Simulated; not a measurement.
The parent structure is HgS in the zinc blende structure (space group F-43m, No. 216; a = 5.9915 Å).

(Cell as relaxed with PBE.)

Levels (PAW, earlier PAW set): PBE (420 eV, without spin-orbit coupling); PBEsol (420 eV, no SOC).

Each level relaxes its own structure.

```json
[
 {"base": "volume per atom", "PBE": "26.89 Å³", "PBEsol": "25.36 Å³"},
 {"base": "lattice parameter a", "PBE": "5.992 Å", "PBEsol": "5.876 Å"},
 {"base": "band gap", "PBE": "zero", "PBEsol": "zero"}
]
```

Perturbation: a fraction x = 0.667 of the S sites is given to O, ordered in a cell of 6 atoms (starting symmetry I-4m2) and fully relaxed.

```json
[
 {"quantity": "shortest interatomic distance", "PBE": "2.303 Å", "PBEsol": "(withheld)"},
 {"quantity": "mixing energy (to 0.01 eV only: unlike meshes or grids) (against an end that may be hypothetical)", "PBE": "+0.02 eV/atom", "PBEsol": "(withheld)"}
]
```

### Question
What does PBEsol give?

### Answer

- shortest interatomic distance, PBEsol: 2.256 Å
- mixing energy (to 0.01 eV only: unlike meshes or grids) (against an end that may be hypothetical), PBEsol: +0.02 eV/atom

PBE's shortest interatomic distance lies 0.047 Å above PBEsol's (2.1 %); the two agree on the mixing energy. The two levels end in clearly different cell shapes (a soft spacing or a collapse), which may drive these differences. Neither level is exact; PBEsol is the comparison here, not a measurement.

These are small ordered cells, not random alloys; other orderings at the same x differ. With Hg present, leaving out spin-orbit coupling can change the band edges. Whether these cells are dynamically stable was not tested. All final runs are without spin polarisation. Gaps under 0.05 eV, about the width of the smearing, are given as zero. The zero or small gap of Hg3SO2, HgS and HgO can change with the level of theory.
